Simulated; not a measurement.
**What tensor shear ε_xz = +2.00 % does to CdSe**

Start from CdSe in the wurtzite structure (space group P6_3mc, No. 186; a = 4.302 Å, c = 7.021 Å). Axes: x lies along a and z along c of the hexagonal cell.

Now apply this change: a pure shear with ε_xz = ε_zx = 0.0200, atoms relaxed at fixed cell.

Level of theory: PBEsol (PAW; 420 eV plane waves; spin-orbit coupling left out). Γ-centred 9×9×5 mesh, Fermi–Dirac width 0.05 eV.

```csv
quantity,base,changed,shift
space group,P6_3mc (No. 186),Cc (No. 9),–
energy relative to the base (free energy F),0 meV/atom,+1.8 meV/atom,+1.8 meV/atom
"pressure (mean of the normal stresses, compression positive)",0.00 GPa,-0.01 GPa,-0.01 GPa
band gap (an upper bound: an edge found on the path is not a true extremum; the changed cell),0.54 eV,0.49 eV,-0.05 eV
largest internal atomic displacement,–,0.015 Å,–
"stress (xx, yy, zz, yz, xz, xy; compression positive)",–,"(-0.03, 0.00, 0.00, 0.00, -0.52, 0.00) GPa",–
```

Final structure:

```yaml
crystal:
  lattice:
    - [4.30194, 0.00000, 0.08604]
    - [-2.15097, 3.72559, -0.04302]
    - [0.14042, 0.00000, 7.02103]
  atoms:
    - { symbol: Cd, position: [0.32976, 0.66640, 0.00018] }
    - { symbol: Cd, position: [0.66336, 0.33360, 0.50018] }
    - { symbol: Se, position: [0.33694, 0.66699, 0.37582] }
    - { symbol: Se, position: [0.66995, 0.33301, 0.87582] }
```

Cost of the whole job for the changed cell (relaxation, final SCF and bands): about 2.6 core-minutes (a rough figure).

The cells carry an imposed strain or load. Whether these cells are dynamically stable was not tested.
